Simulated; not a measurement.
**Point defects in WC**

Base system: a 16-atom supercell of WC (space group P-6m2, No. 187; a = 2.9220 Å, c = 2.8473 Å) at its relaxed geometry.

One neutral defect a cell, atoms relaxed at fixed cell.

Calculations: PBE, no spin-orbit coupling, earlier PAW set.

```csv
case,pressure,largest displacement of a host atom from its site in the perfect cell,energy gained by relaxation
perfect supercell,0.0 GPa,–,–
"Sn on a W site, symmetric start",11.6 GPa,0.13 Å,0.82 eV
Cr on a W site,-8.1 GPa,0.03 Å,–
"Sn on a C site, symmetric start",44.2 GPa,0.25 Å,6.40 eV
"Re on a W site, symmetric start",-2.7 GPa,0.01 Å,0.01 eV
```

Other magnetic orders, which the real material may have, were not ruled out. The cell is small, so the values are those of an ordered compound at a high defect concentration; dilute-limit values will differ. Defects with a symmetric start kept the site's symmetry and may sit on a saddle; the others started slightly shaken. Starting moments died away, wholly or in part, for Cr on a W site; another magnetic solution may exist. Spin-polarised in the final run: Cr on a W site; the other runs are not.
